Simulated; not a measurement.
Consider Cs in the bcc (W type) structure (space group Im-3m, No. 229; a = 6.2752 Å).

Calculations: r2SCAN, PAW, 500 eV (no spin-orbit coupling).

Before the change:

| Quantity | Value |
|---|---|
| Pressure | 0.0 GPa |

Now apply this change: the cell is scaled by 1.0248 in all directions; the atoms relax in the strained cell.

Question: What does the calculation give for the energy relative to the base after the change?

Answer: The energy grows by 4.0 meV/atom.

Question: What happens to the pressure?

Answer: It falls from about zero to -0.12 GPa, so the stretched cell is under tension. The value is small because caesium is a very soft metal.

Whether these cells are dynamically stable was not tested. The final runs are not spin-polarised.
